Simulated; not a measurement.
# K2S, response to strain

The parent structure is K2S in the anti-fluorite structure (space group Fm-3m, No. 225; a = 7.462 Å). Axes: x, y, z lie along the cube axes.

Strains are applied to the cell and any free atomic positions relax.

The values are results of plane-wave PAW DFT at the PBE level (unnamed code 420 eV), spin-orbit coupling left out, not measurements.

Notes on the quantities. energy relative to the base: free energy F.

| uniaxial strain ε_zz (%) | energy relative to the base (meV/atom) |
|---|---|
| -3 | 3.4 |
| -2.5 | ? |
| -2 | 1.5 |
| -1.5 | 0.9 |
| -1 | 0.4 |
| -0.5 | 0.1 |
| 0 | 0.0 |

Problem. Fit ΔE = Aε² + Bε³ (ε in %) to the rows shown and predict the withheld row.

Solution. Least squares on the printed values gives A = 0.395 and B = 0.0059 meV/atom (largest residual 0.0 meV/atom); this predicts 2.4 meV/atom, and the run gives 2.4 meV/atom, in agreement.

Whether these cells are dynamically stable was not tested.
